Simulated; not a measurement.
Consider the energy of configuration A over configuration B. The value is E(A) − E(B).

Cell A: a slab of Ge (diamond, Fd-3m) cut along (100), 35 atoms, square cell of 8.15 Å (66.4 Å²), symmetry Pm within 0.02 Å, 10.4 Å thick under 16 Å of vacuum, in-plane vectors held at the crystal's; planes from bottom to top: H4 | Ge4H4 | Ge4 × 4 | Ge2 × 2 | C | F2, its two faces unlike (dipole correction applied); added, foreign or displaced atoms, above the top plane and below the bottom plane and within the planes: CF2 bridging two top Ge atoms through C, with no Ge–Ge dimer bond left between them; the other two top Ge atoms form a buckled dimer; eight times H bound to 1 Ge at 1.55 Å; spin state with PBE: run without spin, k-point mesh 3×3×1.
```
CELL_PARAMETERS angstrom
      8.14771     0.00000     0.00000
      0.00000     8.14771     0.00000
      0.00000     0.00000    25.88843
ATOMIC_POSITIONS crystal
  Ge 0.00174 0.98826 0.34629
  Ge 0.00088 0.49718 0.34770
  Ge 0.49795 0.98825 0.34629
  Ge 0.49876 0.49716 0.34770
  Ge 0.24985 0.03330 0.39863
  Ge 0.24982 0.54682 0.39933
  Ge 0.74984 0.02961 0.39721
  Ge 0.74982 0.54232 0.39815
  Ge 0.24985 0.28920 0.44996
  Ge 0.24983 0.79100 0.45827
  Ge 0.74985 0.28444 0.44857
  Ge 0.74983 0.78615 0.45643
  Ge 0.99902 0.27741 0.50311
  Ge 0.99733 0.78031 0.51387
  Ge 0.50069 0.27742 0.50311
  Ge 0.50233 0.78031 0.51387
  Ge 0.97895 0.04360 0.56570
  Ge 0.00970 0.51633 0.56490
  Ge 0.52070 0.04361 0.56570
  Ge 0.48993 0.51635 0.56491
  Ge 0.24982 0.09221 0.60615
  Ge 0.24981 0.50494 0.62656
  Ge 0.74983 0.10434 0.63090
  Ge 0.74981 0.39927 0.59706
  H  0.00325 0.07665 0.29344
  H  0.00653 0.80258 0.33374
  H  0.00301 0.56740 0.29218
  H  0.00273 0.30739 0.34168
  H  0.49646 0.07662 0.29343
  H  0.49317 0.80256 0.33375
  H  0.49665 0.56737 0.29218
  H  0.49691 0.30737 0.34169
  C  0.24981 0.26590 0.66088
  F  0.38545 0.26148 0.69254
  F  0.11415 0.26148 0.69253
```

Cell B: a slab of Ge (diamond, Fd-3m) cut along (100), 35 atoms, square cell of 8.15 Å (66.4 Å²), symmetry P1 within 0.02 Å, 10.6 Å thick under 15 Å of vacuum, in-plane vectors held at the crystal's; planes from bottom to top: H4 | Ge4H4 | Ge4 × 4 | Ge2 × 2 | CF | F; added, foreign or displaced atoms, above the top plane and below the bottom plane and within the planes: CF2 bound through C to one Ge atom of a surface dimer, which stays closed; the other two top Ge atoms form a buckled dimer; eight times H bound to 1 Ge at 1.55 Å; spin state with PBE: run without spin, k-point mesh 3×3×1.
```xyz
35
Lattice="8.1477 0.0000 0.0000 0.0000 8.1477 0.0000 0.0000 0.0000 25.9932" Properties=species:S:1:pos:R:3 pbc="T T T"
Ge     0.0304    -0.1232     8.9884
Ge     0.0289     4.0240     8.9791
Ge     4.1011    -0.1265     8.9681
Ge     4.0972     4.0258     8.9883
Ge     2.0748     0.2532    10.3064
Ge     2.0603     4.4290    10.3068
Ge     6.1316     0.2072    10.3206
Ge     6.1421     4.3897    10.3109
Ge     2.1303     2.3413    11.6279
Ge     2.0511     6.4164    11.8321
Ge     6.1882     2.2936    11.6334
Ge     6.1212     6.3632    11.8426
Ge     0.0907     2.2650    13.0081
Ge     0.0140     6.3128    13.3030
Ge     4.1652     2.2296    13.0427
Ge     4.0746     6.2845    13.3011
Ge    -0.1911     0.3352    14.5721
Ge     0.0850     4.1699    14.6257
Ge     4.2070     0.2883    14.5823
Ge     3.8629     4.1786    14.6846
Ge     2.0912     1.1615    15.6492
Ge     1.9451     3.6757    16.3295
Ge     6.0862     0.8663    16.2135
Ge     6.0401     3.2584    15.3396
H      0.0039     0.5816     7.6119
H      0.0698     6.5077     8.6795
H      0.0256     4.6058     7.5457
H      0.0319     2.4798     8.8086
H      4.1245     0.5930     7.5993
H      4.0934     6.5068     8.6473
H      4.1225     4.5895     7.5475
H      4.0856     2.4790     8.8339
C      1.6614     0.0873    17.2123
F      0.8293     0.4516    18.1712
F      2.0425     6.9884    17.4363
```

Computed with an electronic-structure code (plane waves, PAW), the program's default PAW set, cutoff 420 eV, 500 eV for r2SCAN. The structures are at rest with PBE, within the held lattices; other levels are single points on them. HSE06 runs on coarser k-point meshes, mended by the PBE difference between the two meshes. Neutral cells; Fermi-Dirac smearing of at most 0.05 eV in the solids, energies taken to zero width. The lattices are those relaxed with PBE, so at other levels the solids can be strained, which adds to the spread. Larger cells are relaxed from a start prepared with the learned potential CHGNet, on a coarser mesh till forces fall under 0.03 eV/Å, which some starts already meet. A dispersion term (D3(BJ), or D4 for r2SCAN) was computed beside these levels and is taken off wherever the name lacks it. The PAW files were made for PBE and serve at the other functionals too. Space groups of crystals are read within 0.01 Å. Static lattices, no vibrational contributions. No structure search was made; lower ones may exist. Values are for these cell sizes. Cell A has symmetry Pm within 0.02 Å and got no random move, so less symmetric positions, which may lie lower, weren't tried.

Task: Predict the value from r2SCAN.

Result: -0.24 eV for A less B, so A lies lower.

Task: How does the value move with the functional?

Result: 
```
Functional  value (eV)  less r2SCAN
----------  ----------  -----------
PBE              -0.20         0.04
HSE06            -0.28        -0.04
```

The levels shown span 0.08 eV, from HSE06 (-0.28) to PBE (-0.20).

The program is a first-principles code.
